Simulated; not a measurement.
## Effective masses and thermopower of BP under load (space group R3m)

Input:

```yaml
crystal:
  lattice:
    - [-0.01662, 2.26412, 2.26412]
    - [2.26412, -0.01662, 2.26412]
    - [2.26412, 2.26412, -0.01662]
  atoms:
    - { symbol: B, position: [0.99968, 0.99968, 0.99968] }
    - { symbol: P, position: [0.25032, 0.25032, 0.25032] }
```

These are PBE with spin-orbit coupling, rigid bands (plane waves, PAW) values and carry that method's errors. Condition of this run: biaxial stress in (111) of -4 GPa (compression positive) (the target of the relaxation). Cell: cell and atoms relaxed with PBEsol, then loaded as said.

* **band gap**: 1.18 eV
* **electron conductivity mass (300 K, dilute)**: 0.34 mₑ
* **hole conductivity mass (300 K, dilute)**: 0.37 mₑ
* **effective density of states N_c (300 K)**: 4.3e19 cm⁻³
* **effective density of states N_v (300 K)**: 9.8e18 cm⁻³
* **density-of-states mass, electrons**: 1.43 mₑ
* **density-of-states mass, holes**: 0.53 mₑ
* **Seebeck coefficient, n-type 1e19 cm⁻³, 300 K**: -341 μV/K
* **best n-type power factor at 300 K for τ = 10 fs (best axis; densities from 1e16 to 1e21 cm⁻³ tried, whether or not they can be reached)**: 21 μW/(cm·K²) at 1e20 cm⁻³
* **Seebeck coefficient, p-type 1e19 cm⁻³, 300 K**: 280 μV/K
* **best p-type power factor at 300 K for τ = 10 fs (best axis; densities from 1e16 to 1e21 cm⁻³ tried, whether or not they can be reached)**: 13.9 μW/(cm·K²) at 3e20 cm⁻³

Rigid bands; masses and Seebeck coefficients take one relaxation time τ for all states and one kind of carrier; polarons and phonon drag are left out. Geometry: cell and atoms relaxed with PBEsol.
